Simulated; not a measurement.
```xyz
24
Lattice="4.3819 0.0000 0.0000 -2.1910 3.7949 0.0000 0.0000 0.0000 42.9299" Properties=species:S:1:pos:R:3 pbc="T T T"
Cd     0.0000     0.0000     0.0004
Se     0.0000     0.0000     2.6866
Cd     0.0000     5.0598     3.5760
Se     0.0000     5.0598     6.2605
Cd     0.0000     2.5299     7.1524
Se     0.0000     2.5299     9.8369
Cd     0.0000     0.0000    10.7317
Se     0.0000     0.0000    13.4180
Cd     0.0000     2.5299    14.3103
Se     0.0000     2.5299    16.9966
Cd     0.0000     0.0000    17.8859
Se     0.0000     0.0000    20.5704
Cd     0.0000     5.0598    21.4624
Se     0.0000     5.0598    24.1469
Cd     0.0000     2.5299    25.0417
Se     0.0000     2.5299    27.7280
Cd     0.0000     5.0598    28.6203
Se     0.0000     5.0598    31.3066
Cd     0.0000     2.5299    32.1959
Se     0.0000     2.5299    34.8804
Cd     0.0000     0.0000    35.7723
Se     0.0000     0.0000    38.4569
Cd     0.0000     5.0598    39.3516
Se     0.0000     5.0598    42.0380
```

Computed with PBE (plane waves to 420 eV, PAW). Scalar-relativistic, without spin–orbit coupling; PBE gaps are too small against experiment. Its k-point mesh 9×9×1, Fermi–Dirac width 0.01 eV.

Which polytype is this, and how does it compare with the cubic form?

CdSe 12R (hcch), stacking ACBABACBCBAC, hexagonality 50 %, space group R3m (a stacking that need not occur in nature); +0.6 meV/atom against 3C, layer spacing over a = 0.8164 (ideal 0.8165), PBE gap 0.52 eV.
